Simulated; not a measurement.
The slab is C(111) 1x1 surface, 12 top atoms, 3 bilayers, bottom bilayer H-capped and fixed, every top atom capped by H; cell 7.5 x 8.7 Å; about 5 Å thick over the host's atoms, 36 atoms held. Computed with PBE-D3(BJ) (plane waves to 420 eV, PAW). Sampling: 2x1x1 k points. The slab states were run without spin polarisation. Slab thickness, cell and mesh are as stated and are not converged limits. All energies are electronic energies at 0 K, without vibrations. Each state was relaxed from one prepared geometry.

One AlCl3 a cell is brought to C(111):H. Relaxed result near the molecule:

```csv
atom,x (Å),y (Å),z (Å)
H(15),1.255,2.168,7.817
H(30),-0.008,4.355,7.816
H(31),1.253,6.536,7.816
H(47),3.775,2.168,7.817
H(62),2.515,4.353,7.829
H(63),3.778,6.536,7.816
H(94),5.038,4.355,7.816
Al(a0),2.522,4.368,10.181
Cl(a1),4.328,3.335,10.395
Cl(a2),2.519,6.449,10.391
Cl(a3),0.722,3.325,10.396
```

Q: What is the adsorption energy against the free AlCl3 and the slab before, and how much of it is dispersion?

A: -0.51 eV (negative: bound); the D3 term gives -0.55 eV of it. Its closest contacts to the rest of the cell: Al(a0)...H(62) 2.35 Å, Cl(a1)...H(94) 2.86 Å, Cl(a2)...H(63) 2.87 Å.

Here AlCl3 is the monomer.
